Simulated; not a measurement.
Te: response to strain

Start from Te (space group P3_121, No. 152; a = 4.521 Å, c = 5.955 Å; made of chains). Axes: x lies along a and z along c of the hexagonal cell.

Strains are applied to the cell and any free atomic positions relax; under biaxial strain the out-of-plane vector relaxes too.

Levels (PAW, earlier PAW set): PBE (420 eV, scalar-relativistic without spin-orbit coupling); r2SCAN (500 eV, without spin-orbit coupling).

The base cell above is that of PBE; each level relaxes its own structures.

Notes on the quantities. pressure: mean of the normal stresses, compression positive.

```json
[
 {"case": "biaxial strain +0.61 %, plane normal [001], relaxed out of plane", "pressure, PBE": "-0.09 GPa", "pressure, r2SCAN": "-0.07 GPa"},
 {"case": "biaxial strain +1.64 %, plane normal [001], relaxed out of plane", "pressure, PBE": "-0.22 GPa", "pressure, r2SCAN": "-0.16 GPa"},
 {"case": "biaxial strain +3.38 %, plane normal [001], relaxed out of plane", "pressure, PBE": "-0.39 GPa", "pressure, r2SCAN": "-0.29 GPa"},
 {"case": "biaxial strain +3.71 %, plane normal [001], relaxed out of plane", "pressure, PBE": "-0.41 GPa", "pressure, r2SCAN": "?"},
 {"case": "isotropic strain −3.81 %", "pressure, PBE": "4.1 GPa", "pressure, r2SCAN": "?"},
 {"case": "isotropic strain −0.82 %", "pressure, PBE": "0.63 GPa", "pressure, r2SCAN": "?"},
 {"case": "isotropic strain +2.50 %", "pressure, PBE": "-1.30 GPa", "pressure, r2SCAN": "?"},
 {"case": "uniaxial strain ε_xx = −5.39 %", "pressure, PBE": "1.43 GPa", "pressure, r2SCAN": "1.07 GPa"},
 {"case": "uniaxial strain ε_xx = −4.81 %", "pressure, PBE": "1.23 GPa", "pressure, r2SCAN": "0.92 GPa"},
 {"case": "uniaxial strain ε_zz = +0.72 %", "pressure, PBE": "-0.24 GPa", "pressure, r2SCAN": "-0.22 GPa"},
 {"case": "uniaxial strain ε_zz = +1.05 %", "pressure, PBE": "-0.36 GPa", "pressure, r2SCAN": "?"},
 {"case": "tensor shear ε_yz = +1.05 %", "pressure, PBE": "0.04 GPa", "pressure, r2SCAN": "?"}
]
```

Q: Complete the table.

A: 
- biaxial strain +3.71 %, plane normal [001], relaxed out of plane, pressure, r2SCAN: -0.31 GPa
- isotropic strain −3.81 %, pressure, r2SCAN: 3.3 GPa
- isotropic strain −0.82 %, pressure, r2SCAN: 0.51 GPa
- isotropic strain +2.50 %, pressure, r2SCAN: -1.18 GPa
- uniaxial strain ε_zz = +1.05 %, pressure, r2SCAN: -0.32 GPa
- tensor shear ε_yz = +1.05 %, pressure, r2SCAN: 0.03 GPa

The two levels differ by at most about 0.7 GPa. Near ties aside, they put the cases in the same order.

A case with no gap was solved on a k-mesh chosen for an insulator, which is coarse for it. No phonon test of stability was made. No dispersion term is included, though the crystal is made of layers, chains or molecules, so its spacings can come out too wide.
